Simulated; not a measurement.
The reference is ScAl3 in the Cu3Au type structure (space group Pm-3m, No. 221; a = 4.106 Å). Axes: x, y, z lie along the cube axes.

Calculations: PBE, no spin-orbit coupling.

Strains are applied to the cell and any free atomic positions relax; under biaxial strain the out-of-plane vector relaxes too; under stress the whole cell relaxes.

One change was made to it. Results:

```tsv
quantity	base	after
volume per atom	17.30 Å³	17.24 Å³
energy relative to the base (free energy F)	0 meV/atom	+0.3 meV/atom
band gap	zero	zero
```

Task: Which of these changes matches the shifts?
A) biaxial strain −1.31 %, plane normal [001], relaxed out of plane
B) biaxial strain +0.89 %, plane normal [001], relaxed out of plane
C) uniaxial stress, 1 GPa compression along x
D) isotropic strain −2.26 %
E) biaxial strain +1.46 %, plane normal [001], relaxed out of plane

Result: C, uniaxial stress, 1 GPa compression along x. For comparison, the energy relative to the base in the other runs: biaxial strain +1.46 %, plane normal [001], relaxed out of plane gives +4.6 meV/atom; biaxial strain −1.31 %, plane normal [001], relaxed out of plane gives +4.0 meV/atom; biaxial strain +0.89 %, plane normal [001], relaxed out of plane gives +1.8 meV/atom; isotropic strain −2.26 % gives +23 meV/atom.

Without a gap, meshes like the base's 11×11×11 leave anisotropic stresses uncertain by several tenths of a GPa, and small strain energies with them. Beyond what the load breaks, stability against distortions was not tested. All final runs are without spin polarisation.
